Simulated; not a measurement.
```yaml
crystal:
  lattice:
    - [2.86725, 0.00000, 0.00000]
    - [-1.43363, 2.48311, 0.00000]
    - [0.00000, 0.00000, 35.87100]
  atoms:
    - { symbol: W, position: [0.33333, 0.66667, 0.25002] }
    - { symbol: C, position: [0.66667, 0.33333, 0.28817] }
    - { symbol: W, position: [0.33333, 0.66667, 0.32836] }
    - { symbol: C, position: [0.66667, 0.33333, 0.36805] }
    - { symbol: W, position: [0.33333, 0.66667, 0.40780] }
    - { symbol: C, position: [0.66667, 0.33333, 0.44780] }
    - { symbol: W, position: [0.33333, 0.66667, 0.48636] }
    - { symbol: Au, position: [0.00000, 0.00000, 0.55210] }
    - { symbol: Au, position: [0.66667, 0.33333, 0.61898] }
    - { symbol: Au, position: [0.33333, 0.66667, 0.68598] }
    - { symbol: Au, position: [0.00000, 0.00000, 0.75449] }
```

Computed with PBE+D3(BJ) (plane waves to 420 eV, PAW). Scalar-relativistic, without spin–orbit coupling; with elements this heavy it can move edges by tenths of an eV. Its k-point mesh 18×18×1, Fermi–Dirac width 0.05 eV. A dipole correction is on.

Problem. Name the layers and their stacking, and give its binding.

Solution. Au-slab (1×1) on WC-type WC(0001), W-ended-slab (1×1), started at antiparallel, no shift (facing atoms over hollows or bridges; layers strained to one cell); the local minimum reached from a spacing of 2.3 Å, and another start can end elsewhere.
```
Quantity                                                                       Result
-------------------------------------------------------------------  ----------------
step of the vacuum level across the stack (top less bottom)                  +0.34 eV
in-plane strain of Au-slab against the same thin slab relaxed alone            +1.7 %
interaction energy of the frozen layers                                 -267.1 meV/Å²
interaction energy without the D3 term at this geometry                 -169.9 meV/Å²
work functions of the lower and upper faces                          4.86 and 5.19 eV
```
